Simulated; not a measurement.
AlB2-type AlB₂, treated with PBE (plane waves, PAW).

Run with plane-wave cutoff 520 eV, 24×24×18 k mesh (along the axes of the cell as run), Fermi–Dirac smearing 0.05 eV, scalar-relativistic PAW data made under PBE.

Response to compression and expansion:

Shape and atoms are relaxed at each volume.

| V (Å³/atom) | P (GPa) | c (Å) | a (Å) |
|---|---|---|---|
| 8.248 | 7.87 | 3.229 | 2.975 |
| 8.420 | 3.74 | 3.260 | 2.991 |
| 8.592 | 0.00 | 3.290 | 3.007 |
| 8.763 | -3.39 | 3.321 | 3.023 |
| 8.935 | -6.46 | 3.352 | 3.039 |
